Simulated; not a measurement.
Take BAs in the zinc blende structure (space group F-43m, No. 216; a = 4.768 Å) as the base.

One thing is altered: P takes the place of As on all its sites, then cell and atoms are relaxed.

Levels (PAW, earlier PAW set): PBEsol (420 eV, no spin-orbit coupling); HSE06+SOC (420 eV, noncollinear with spin-orbit coupling).

The geometry is relaxed with PBEsol.

| Quantity | Result |
|---|---|
| PBEsol lowest conduction level above the VBM at special points | X 1.21 eV; K 2.02 eV; U 2.02 eV; Γ 3.38 eV |
| PBEsol valence-band top at Γ | 0.00, 0.00, 0.00 eV |

With HSE06+SOC at the same geometry, the lowest conduction level above the VBM at special points changes from X 1.21 eV; K 2.02 eV; U 2.02 eV; Γ 3.38 eV to X 2.02 eV; K 2.90 eV; U 2.90 eV; Γ 4.31 eV; the valence-band top at Γ (three highest Kramers pairs, from the VBM) goes from 0.00, 0.00, 0.00 eV to 0.00, 0.00, -0.05 eV. The threefold valence maximum splits by Δso ≈ 45 meV.

Single points use the geometry relaxed with PBEsol. HSE06 gaps are upper bounds (no full band path). Differences between runs with and without spin-orbit coupling are approximate. The levels and masses belong to the bands next to the band gap. No phonon test of stability was made.
